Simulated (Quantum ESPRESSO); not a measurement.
# Convergence study of the plane-wave cutoff for BaAlSiH (P3m1, 4 atoms in the cell)

```xyz
4
Lattice="4.3126 0.0000 0.0000 -2.1563 3.7348 0.0000 0.0000 0.0000 5.2362" Properties=species:S:1:pos:R:3 pbc="T T T"
Ba     0.0000     0.0000     0.0523
Al     2.1563     1.2449     2.4362
Si     0.0000     2.4899     2.8397
H      2.1563     1.2449     0.7064
```

Method: PBEsol, PseudoDojo standard norm-conserving (PBESOL) pseudopotentials (plane waves; Quantum ESPRESSO 7.5).

Base settings: ecutwfc = 75 Ry; occupations = smearing; smearing = fermi-dirac; degauss = 0.00147 Ry; potentials = {Ba: Ba.upf, Al: Al.upf, Si: Si.upf, H: H.upf}; K_POINTS = automatic 3 3 2 0 0 0; conv_thr = 1e-11 Ry; mixing_beta = 0.7.

The second cell is the first with its lattice scaled by 0.98.

The mesh stays at the base's, so the ladder's end is converged at best in this setting alone.

Only quantities that move along the ladder and can be compared are tabulated; the gap is left out on so coarse a mesh.

The count of work is k-points × plane waves × bands × iterations; it is no time. 

The starting cell comes from a database of computed structures (which also holds hypothetical and non-ambient phases and stackings), without a prior relaxation at this level. Its lattice was rescaled by up to half a per cent. One atom was moved a little off its site on purpose.

Steps (ecutwfc): 26 Ry; 30 Ry; 38 Ry; 41 Ry; 45 Ry; 60 Ry; 68 Ry; 75 Ry; 82 Ry; 90 Ry; 101 Ry; 131 Ry; 180 Ry.

What is the coarsest ecutwfc that holds the forces within 0.02 eV/Å of the last step, with all finer ones?

38 Ry, at 0.099 of the last step's count of work; the step before is off by 0.037 eV/Å.

What is the coarsest ecutwfc that holds the energy of the compressed cell less the first within 0.2 meV/atom of the last step, with all finer ones?

41 Ry, at 0.11 of the last step's count of work; the step before is off by 0.30 meV/atom.

What is the coarsest ecutwfc that holds the pressure within 0.05 GPa of the last step, with all finer ones?

60 Ry, at 0.19 of the last step's count of work; the step before is off by 0.11 GPa.

| ecutwfc | free energy less the last step's (meV/atom) | energy of the compressed cell less the first (meV/atom) | pressure (GPa) | largest difference of a force vector from the last step's (eV/Å) | count of work / last |
|---|---|---|---|---|---|
| 26 Ry | 125.35 | 3.40 | -5.07 | 0.069 | 0.055 |
| 30 Ry | 50.95 | 2.71 | -3.12 | 0.037 | 0.069 |
| 38 Ry | 12.23 | 1.38 | -1.85 | 0.011 | 0.099 |
| 41 Ry | 8.18 | 1.25 | -1.74 | 0.007 | 0.11 |
| 45 Ry | 5.09 | 1.25 | -1.67 | 0.004 | 0.14 |
| 60 Ry | 1.19 | 1.14 | -1.58 | 0.001 | 0.19 |
| 68 Ry | 0.76 | 1.12 | -1.57 | 0.001 | 0.23 |
| 75 Ry | 0.57 | 1.12 | -1.56 | 0.001 | 0.27 |
| 82 Ry | 0.49 | 1.11 | -1.56 | 0.001 | 0.31 |
| 90 Ry | 0.46 | 1.11 | -1.56 | 0.001 | 0.39 |
| 101 Ry | 0.41 | 1.11 | -1.56 | 0.001 | 0.42 |
| 131 Ry | 0.23 | 1.10 | -1.56 | 0.000 | 0.68 |
| 180 Ry | 0.00 | 1.08 | -1.56 | 0.000 | 1.0 |

The energy difference between the two cells stays within 1 meV/atom of the last step's from 38 Ry on, the total only from 68 Ry on: much of the error is common to both cells and cancels.

At the lowest cutoff the pressure lies 3.5 GPa under the last step's, the usual sign of Pulay stress in an incomplete plane-wave basis.
